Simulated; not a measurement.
The parent structure is BN in the zinc blende structure (space group F-43m, No. 216).

```
BN
1.0
    0.00000     1.81234     1.81234
    1.81234     0.00000     1.81234
    1.81234     1.81234     0.00000
B N
1 1
Direct
  0.00000   0.00000   0.00000
  0.25000   0.25000   0.25000
```

Cartesian axes are those of the cell as printed.

Calculations: plane-wave PAW DFT at the PBE level (unnamed code 420 eV), without spin-orbit coupling.

Modification: uniaxial strain ε_zz = +0.50 %, all other strain components held at zero, atoms relaxed at fixed cell.

Problem. Predict the stress tensor and what it implies for the stiffness.

Solution. Stress of the strained cell less that of the base (GPa, compression positive):
```
  -0.82    0.00    0.00
   0.00   -0.82    0.00
   0.00    0.00   -3.87
```

Then −Δσ_ii/ε with ε = 0.0050 gives relaxed-ion elastic constants: C33 ≈ 774 GPa, C13 ≈ 164 GPa and C23 ≈ 164 GPa.

Stability against distortions was not tested.
